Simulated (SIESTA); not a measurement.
# Several settings converged on the (001) slab of PbTe (cut from a parent of space group no. 225; 8 atoms in the cell)

```
PbTe
1.0
    4.55421     0.00000     0.00000
   -4.55421     4.55421     0.00000
    0.00000     0.00000    23.66092
Pb Te
4 4
Direct
  0.00000   0.00000   0.43195
  0.00000   0.50000   0.29585
  0.00000   0.00000   0.70415
  0.00000   0.50000   0.56805
  0.00000   0.50000   0.43195
  0.00000   0.00000   0.29585
  0.00000   0.50000   0.70415
  0.00000   0.00000   0.56805
```

Base method: GGA PBE, numerical atomic orbitals DZP, PseudoDojo PBE standard norm-conserving potentials (rewritten from UPF to PSML) (SIESTA).

Base settings: XC.functional = GGA; XC.authors = PBE; potentials = PseudoDojo PBE standard; PAO.BasisSize = DZP; PAO.EnergyShift = 0.01 Ry; MeshCutoff = 350 Ry; kgrid.MonkhorstPack = 4 4 1; OccupationFunction = FD; ElectronicTemperature = 0.05 eV; MaxSCFIterations = 150.

**The k-point mesh**

Only quantities that move along the ladder and can be compared are tabulated.

```csv
kgrid.MonkhorstPack,free energy less the last step's (meV/atom),largest difference of a force vector from the last step's (eV/Å),gap on the mesh (eV)
2 2 1,363.03,0.729,1.192
3 3 1,-20.24,0.124,1.276
4 4 1,4.43,0.035,1.246
5 5 1,0.46,0.002,1.160
8 8 1,0.11,0.002,1.157
10 10 1,0.03,0.000,1.160
14 14 1,0.00,0.000,1.157
19 19 1,0.00,0.000,1.115
```

Coarsest kgrid.MonkhorstPack that holds the free energy within 0.5 meV/atom of the last step, with all finer ones: 5 5 1; the step before is off by 4.4 meV/atom.

Coarsest kgrid.MonkhorstPack that holds the forces within 0.005 eV/Å of the last step, with all finer ones: 5 5 1; the step before is off by 0.035 eV/Å.

**The depth of the slab**

On a (001) slab of PbTe (cut from a parent of space group no. 225; 4 atoms in the cell), and deeper slabs.

The mesh stays at the base's, so the ladder's end is converged at best in this setting alone.

Only quantities that move along the ladder and can be compared are tabulated; forces are left out, as grid noise moves with the cell.

```tsv
atoms	gap on the mesh (eV)
4	1.430
8	1.246
12	1.083
16	0.997
20	0.948
```

Smallest size that holds the gap on the mesh within 0.1 eV of the last step, with all finer ones: 16; the step before is off by 0.13 eV.

On the base run: the starting cell has typed, rounded lattice constants, without a prior relaxation at this level. The slab is cut from that crystal, and its faces are unrelaxed. Its lattice was rescaled by up to half a per cent. Spin-orbit coupling is off. Spin polarisation is off, though cut faces can carry moments; a gap of a slab can lie between surface states. Values carry the incompleteness of an atom-centred basis. Another mesh or the band path of this cell gives a smaller gap, so this value is not converged in the mesh.
